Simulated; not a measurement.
A self-consistent single point of a (111) slab of KTaO3 (cut from a parent of space group no. 221; 15 atoms in the cell) with the unnamed code.

Method: PBE, PAW files (plane waves; the unnamed code).

The change in words: vacuum of 6 angstrom (first run: 12 Å). Reference geometry:
```
KTaO3
1.0
    5.68803     0.00000     0.00000
    2.84402     4.92598     0.00000
    0.00000     0.00000    17.76610
K Ta O
3 3 9
Direct
  0.64416   0.30292   0.33772
  0.31083   0.96958   0.46754
  0.97750   0.63625   0.59737
  0.97750   0.63625   0.40263
  0.64416   0.30292   0.53245
  0.31083   0.96958   0.66228
  0.64416   0.80292   0.33772
  0.14416   0.80292   0.33772
  0.14416   0.30292   0.33772
  0.31083   0.46958   0.46754
  0.81083   0.46958   0.46754
  0.81083   0.96958   0.46754
  0.97750   0.13625   0.59737
  0.47750   0.13625   0.59737
  0.47750   0.63625   0.59737
```

Reference input (self-consistent single point, DFT, PBE, plane waves, PAW files): basis.ecutwfc = 30.9 Ry; kpoints.mp_grid.grid = 5 5 1; hamiltonian.xc = pbe; hamiltonian.pseudopotentials = {kind: paw} (the program's default PAW files); scf.occupations.method = gaussian; scf.occupations.width = 0.0037 Ry. This run's input differs from it in these lines:

Unnamed-code input:
```diff
@@ -5,19 +5,19 @@
     - [2.844016, 4.925979, 0.000000]
-    - [0.000000, 0.000000, 17.766100]
+    - [0.000000, 0.000000, 11.766094]
   atoms:
-    - { symbol: K, position: [0.644164, 0.302918, 0.337722] }
-    - { symbol: K, position: [0.310831, 0.969584, 0.467542] }
-    - { symbol: K, position: [0.977498, 0.636251, 0.597368] }
-    - { symbol: Ta, position: [0.977498, 0.636251, 0.402632] }
-    - { symbol: Ta, position: [0.644164, 0.302918, 0.532452] }
-    - { symbol: Ta, position: [0.310831, 0.969584, 0.662278] }
-    - { symbol: O, position: [0.644164, 0.802918, 0.337722] }
-    - { symbol: O, position: [0.144164, 0.802918, 0.337722] }
-    - { symbol: O, position: [0.144164, 0.302918, 0.337722] }
-    - { symbol: O, position: [0.310831, 0.469584, 0.467542] }
-    - { symbol: O, position: [0.810831, 0.469584, 0.467542] }
-    - { symbol: O, position: [0.810831, 0.969584, 0.467542] }
-    - { symbol: O, position: [0.977498, 0.136251, 0.597368] }
-    - { symbol: O, position: [0.477498, 0.136251, 0.597368] }
-    - { symbol: O, position: [0.477498, 0.636251, 0.597368] }
+    - { symbol: K, position: [0.644164, 0.302918, 0.254970] }
+    - { symbol: K, position: [0.310831, 0.969584, 0.450990] }
+    - { symbol: K, position: [0.977498, 0.636251, 0.647020] }
+    - { symbol: Ta, position: [0.977498, 0.636251, 0.352980] }
+    - { symbol: Ta, position: [0.644164, 0.302918, 0.549001] }
+    - { symbol: Ta, position: [0.310831, 0.969584, 0.745030] }
+    - { symbol: O, position: [0.644164, 0.802918, 0.254970] }
+    - { symbol: O, position: [0.144164, 0.802918, 0.254970] }
+    - { symbol: O, position: [0.144164, 0.302918, 0.254970] }
+    - { symbol: O, position: [0.310831, 0.469584, 0.450990] }
+    - { symbol: O, position: [0.810831, 0.469584, 0.450990] }
+    - { symbol: O, position: [0.810831, 0.969584, 0.450990] }
+    - { symbol: O, position: [0.977498, 0.136251, 0.647020] }
+    - { symbol: O, position: [0.477498, 0.136251, 0.647020] }
+    - { symbol: O, position: [0.477498, 0.636251, 0.647020] }
 basis:
```

Output, abridged:

```
SCF iter   1: F=—  HF=-39554.659349 eV  |F-HF|=—  |Δ(HF+E_count)|=         —  Δρ=1.51e-1  dr2=1.35e2  ethr=3.10e-3  ⟨swp⟩=7.2  Hψ=1470  notcnv=0  defer=2
all-band conjugate gradients solve this SCF's bands
preconditioner: auto → Resta (q_TF=auto, 2.305 Å⁻¹)
SCF iter   2: F=—  HF=-39561.890649 eV  |F-HF|=—  |Δ(HF+E_count)|=    7.23e0  Δρ=2.70e-1  dr2=1.07e3  ethr=3.10e-3  ⟨swp⟩=4.0  Hψ=1009  notcnv=0  defer=31  recentre
   [... lines left out ...]
SCF iter  18: F=—  HF=-39524.065474 eV  |F-HF|=—  |Δ(HF+E_count)|=   3.43e-5  Δρ=4.42e-5  dr2=1.60e-5  ethr=1.33e-7  ⟨swp⟩=2.0  Hψ=352  notcnv=0  defer=30
SCF iter  19: F=—  HF=-39524.065579 eV  |F-HF|=—  |Δ(HF+E_count)|=   1.05e-4  Δρ=1.64e-5  dr2=1.95e-6  ethr=1.34e-8  ⟨swp⟩=2.0  Hψ=419  notcnv=0  defer=30
SCF iter  20: F=—  HF=-39524.065579 eV  |F-HF|=—  |Δ(HF+E_count)|=   2.71e-9  Δρ=5.41e-6  dr2=1.24e-7  ethr=1.62e-9  ⟨swp⟩=2.0  Hψ=478  notcnv=0  defer=30
SCF iter  21: F=-39524.065579 eV  HF=-39524.065579 eV  |F-HF|=1.11e-9  |Δ(HF+E_count)|=   1.21e-8  Δρ=2.04e-6  dr2=1.60e-8  ethr=8.33e-11  ⟨swp⟩=17.2  Hψ=1904  notcnv=0
SCF 1 converged in 21 iterations: F = -39524.065579 eV  dr2 = 1.60e-8
Free energy (F): -39524.065579 eV
Internal energy: -39524.037952 eV  (E = F + TS)
E sigma→0 (E₀):  -39524.051766 eV
Entropy (-TS):   -0.027626 eV (-1.842 meV/atom)
Fermi energy:    3.883048 eV
--- Forces (eV/Å), atoms counted from 1 ---
  atom   1  K      0.00000000    -0.00000000    -0.94934944
  atom   2  K      0.00000000     0.00000000    -1.12963626
  atom   3  K      0.00000000     0.00000000    -0.36376566
  atom   4  Ta     0.00000000    -0.00000000    -6.04082090
  atom   5  Ta     0.00000000    -0.00000000    -5.54736626
  atom   6  Ta     0.00000000    -0.00000000    -7.69098245
  atom   7  O      1.36899965    -0.79039250     1.15259585
  atom   8  O     -1.36899981    -0.79039222     1.15259585
   [... lines left out ...]
  atom  15  O      0.00000025     2.51148807     3.63135803
--- Stress (GPa, compression-positive) ---
       -0.728687      -0.000000       0.000000
       -0.000000      -0.728687       0.000000
        0.000000       0.000000      -4.075941
  P = ⅓ Tr σ = -1.8444 GPa (-18.444 kbar)
  The stress holds the Pulay correction. Without it, at fixed plane waves, as pw.x and ABINIT print it: P = -2.0290 GPa
```

The run converged in 21 iterations. Against the reference run the free energy drops by 8.9 meV/atom and the largest force goes from 7.818 to 7.691 eV/Å.

The starting cell comes from a database of computed structures (which also holds hypothetical and non-ambient phases and stackings), without a prior relaxation at this level. The slab is cut from that crystal, and its faces are unrelaxed. Its lattice was rescaled in the plane by a random factor within 2.5 % of one. Spin polarisation is off. The two faces of this cut differ, and no dipole correction was used. Forces in this geometry exceed 1 eV/Å.
